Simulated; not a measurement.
Time series of an NVE run of AlN (zinc blende; a metastable form), cell Al32N32, started from the crystal [in the run: it stayed crystalline; density 3.17 g/cm³, volume +2 % from the start crystal's]. Computed with PBE (plane waves, PAW). Free energies are counted from the first row's. On the run's last frame a denser k-mesh moved the forces by 0.011 eV/Å rms, the static pressure by 0.16 GPa and the free energy by -15 meV/atom, which is about how far such values are converged.

```csv
t (fs),F − F0 (eV),E_kin (eV),P (GPa),gap at the supercell's Γ (eV)
0.0,0.000,2.521,-0.11,3.09
77.0,0.241,2.280,-0.09,3.08
154.0,0.166,2.355,-0.09,3.09
231.0,0.356,2.166,-0.15,3.06
308.0,0.163,2.357,-0.15,3.10
385.0,0.112,2.408,-0.08,3.13
462.0,0.365,2.156,0.02,3.07
539.0,0.119,2.401,-0.01,3.12
616.0,0.314,2.206,-0.04,3.10
693.0,0.414,2.107,-0.03,3.06
770.0,0.289,2.232,-0.12,3.09
847.0,0.539,1.982,-0.14,3.04
924.0,0.182,2.338,-0.14,3.11
1001.0,0.047,2.473,-0.11,3.12
1078.0,0.232,2.288,-0.09,3.04
1155.0,-0.023,2.542,-0.05,3.15
1232.0,0.203,2.317,0.03,3.15
1309.0,0.386,2.134,0.05,3.07
1386.0,0.075,2.444,-0.01,3.09
1463.0,0.292,2.228,-0.09,3.15
1540.0,-0.130,2.648,-0.18,3.06
1617.0,-0.006,2.525,-0.17,3.11
1694.0,0.015,2.504,-0.11,3.12
1771.0,-0.102,2.621,-0.08,3.09
1848.0,-0.156,2.675,-0.11,3.12
1925.0,-0.126,2.644,-0.13,3.13
2002.0,0.138,2.381,-0.05,3.10
2079.0,0.492,2.027,0.00,3.09
2156.0,0.425,2.094,-0.04,3.11
2233.0,0.468,2.051,-0.03,2.99
2310.0,0.232,2.286,-0.10,3.10
```

### Question
Estimate the mean temperature and pressure of the run and judge its energy conservation.

### Answer
With 3N − 3 = 189 degrees of freedom, T = 2⟨E_kin⟩/((3N − 3)k_B) = 285 K over all steps; mean pressure -0.08 ± 0.01 GPa; F + E_kin drifts by -0.02 meV/atom per ps, negligible against the kinetic energy of 36 meV/atom. The gap at the supercell's Γ point averages 3.09 eV.
